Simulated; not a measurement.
Given:

End structure of a F vacancy (surface) in a 2x2 cell of the 1x1 (111) surface of fluorite (cut with top plane F):

```
CELL_PARAMETERS angstrom
      7.79232     0.00000     0.00000
     -3.89616     6.74834     0.00000
      0.00000     0.00000    27.00000
ATOMIC_POSITIONS crystal
  F  0.00000 0.00000 0.35238
  F  0.00000 0.50000 0.35238
  F  0.50000 0.00000 0.35238
  F  0.50000 0.50000 0.35238
  Ca 0.16667 0.33333 0.38250
  Ca 0.16667 0.83333 0.38250
  Ca 0.66667 0.33333 0.38250
  Ca 0.66667 0.83333 0.38250
  F  0.33285 0.16715 0.41208
  F  0.33285 0.66570 0.41208
  F  0.83430 0.16715 0.41208
  F  0.83333 0.66667 0.41210
  F  0.16667 0.33333 0.47058
  F  0.17035 0.83517 0.47007
  F  0.66483 0.32965 0.47007
  F  0.66483 0.83517 0.47007
  Ca 0.33281 0.16719 0.50025
  Ca 0.33281 0.66562 0.50025
  Ca 0.83438 0.16719 0.50025
  Ca 0.83333 0.66667 0.49876
  F  0.99819 0.99637 0.52851
  F  0.99819 0.50181 0.52851
  F  0.50000 0.00000 0.53242
  F  0.50363 0.50181 0.52851
  F  0.32570 0.17430 0.58851
  F  0.32570 0.65140 0.58851
  F  0.84860 0.17430 0.58851
  F  0.83333 0.66667 0.58660
  Ca 0.99554 0.99108 0.61677
  Ca 0.99554 0.50446 0.61677
  Ca 0.50000 0.00000 0.61892
  Ca 0.50892 0.50446 0.61677
  F  0.16739 0.83370 0.64487
  F  0.66630 0.33260 0.64487
  F  0.66630 0.83370 0.64487
```

Set-up: 35 atoms, 8.0 Å thick at the start (thin: gaps and levels are the slab's own); mesh 3x3x1; 0.01 eV smearing; dipole correction on; single point; on the structure that PBE left under its start's symmetry; spin-polarised from one start with parallel moments (other orders not tried), ending with about 1.0 μB a cell; orders that need a larger cell were not tried, no spin-orbit, no U. The program's check for a lower electronic state was not made.

Task: Estimate the change of the step from the bottom to the top vacuum level, against the clean slab that r2SCAN, at the PBE geometry and the start's symmetry returns for this input.

Result: 0.69 eV

Task: Give the highest filled level below the top vacuum level at the level r2SCAN, at the PBE geometry and the start's symmetry.

Result: 3.12 eV

Task: What gap of the slab on its k-mesh does r2SCAN, at the PBE geometry and the start's symmetry give?

Result: 0.93 eV

Task: Predict the formation energy against ½ F2(g) at the same level from r2SCAN, at the PBE geometry and the start's symmetry.

Result: 152.0 kcal/mol
